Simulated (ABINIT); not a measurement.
**Several settings converged on CdSe (P3m1, 4 atoms in the cell)**

```
CELL_PARAMETERS angstrom
      2.14355    -3.71274     0.00000
      2.14355     3.71274     0.00000
      0.00000     0.00000     6.98897
ATOMIC_POSITIONS crystal
  Cd 0.66667 0.33333 0.50715
  Cd 0.33333 0.66667 0.00000
  Se 0.66667 0.33333 0.87600
  Se 0.33333 0.66667 0.37600
```

Base method: PBEsol, PAW (JTH v2.0 PBE PAW, files made for PBE) (plane waves; ABINIT).

Base settings: pseudos = [Cd.GGA_PBE-JTH.xml, Se.GGA_PBE-JTH.xml]; ecut = 544 eV; pawecutdg = 1088 eV; ixc = -116133; occopt = 3; tsmear = 0.00183747 Ha; ngkpt = 3 3 2; nshiftk = 1; shiftk = 0 0 0; potentials = JTH v2.0 PBE PAW.

The count of work is k-points × plane waves × bands × iterations; it is no time. Core times come from one kind of shared machine, to one figure; runs under 30 s give none.

**The plane-wave cutoff**

Moved along: pawecutdg.

The second cell is the first with its lattice scaled by 0.98.

The mesh stays at the base's, so the ladder's end is converged at best in this setting alone.

Only quantities that move along the ladder and can be compared are tabulated; the gap is left out on so coarse a mesh.

These are the values that this program gave, and no reference: the one-centre exchange-correlation terms come from a truncated expansion.

```tsv
ecut	free energy less the last step's (meV/atom)	energy of the compressed cell less the first (meV/atom)	pressure (GPa)	largest difference of a force vector from the last step's (eV/Å)	count of work / last	core time / last (rough)
190 eV	10685.56	203.79	-246.63	0.030	0.041	–
245 eV	1794.15	40.94	-57.54	0.008	0.085	0.1
299 eV	229.27	22.68	-9.88	0.002	0.10	0.1
381 eV	27.01	30.75	1.14	0.000	0.17	0.2
544 eV	12.42	30.74	1.10	0.000	0.42	0.4
952 eV	0.00	30.76	1.13	0.000	1.0	1
```

Coarsest ecut that holds the free energy within 5 meV/atom: not settled: the last two steps still differ by 12 meV/atom, over half the tolerance, so the ladder does not show it.

Coarsest ecut that holds the forces within 0.01 eV/Å of the last step, with all finer ones: 245 eV, at 0.085 of the last step's count of work and about 0.1 of the last step's time; the step before is off by 0.030 eV/Å.

Coarsest ecut that holds the energy of the compressed cell less the first within 0.2 meV/atom of the last step, with all finer ones: 381 eV, at 0.17 of the last step's count of work and about 0.2 of the last step's time; the step before is off by 8.1 meV/atom.

At the lowest cutoff the pressure lies 248 GPa under the last step's, the usual sign of Pulay stress in an incomplete plane-wave basis.

**The cutoff for other potential files**

Level: DFT, PBEsol, plane waves, norm-conserving pseudopotentials (PseudoDojo nc-sr-04 PBEsol standard).

In this ladder: pseudos = [Cd.upf, Se.upf]; pawecutdg = default; nband = 46; potentials = PseudoDojo nc-sr-04 PBEsol standard.

The second cell is the first with its lattice scaled by 0.98.

The mesh stays at the base's, so the ladder's end is converged at best in this setting alone.

Only quantities that move along the ladder and can be compared are tabulated; the gap is left out on so coarse a mesh.

```csv
ecut,free energy less the last step's (meV/atom),energy of the compressed cell less the first (meV/atom),pressure (GPa),largest difference of a force vector from the last step's (eV/Å),count of work / last,core time / last (rough)
626 eV,19000.68,62.12,-487.11,0.080,0.22,0.2
762 eV,3993.09,37.55,-140.74,0.033,0.30,0.3
1170 eV,21.64,29.91,-0.36,0.000,0.59,0.6
1660 eV,0.00,29.96,1.08,0.000,1.0,1
```

Coarsest ecut that holds the energy of the compressed cell less the first within 0.2 meV/atom of the last step, with all finer ones: 1170 eV; the step before is off by 7.6 meV/atom.

Coarsest ecut that holds the pressure within 1 GPa: not settled: the last two steps still differ by 1.4 GPa, over half the tolerance, so the ladder does not show it.

Coarsest ecut that holds the forces within 0.005 eV/Å of the last step, with all finer ones: 1170 eV; the step before is off by 0.033 eV/Å.

At the lowest cutoff the pressure lies 488 GPa under the last step's, the usual sign of Pulay stress in an incomplete plane-wave basis.

On the base run: the starting cell has typed, rounded lattice constants, without a prior relaxation at this level. Its lattice was rescaled by up to half a per cent. One atom was moved a little off its site on purpose. The potentials were made for another functional than the one used.
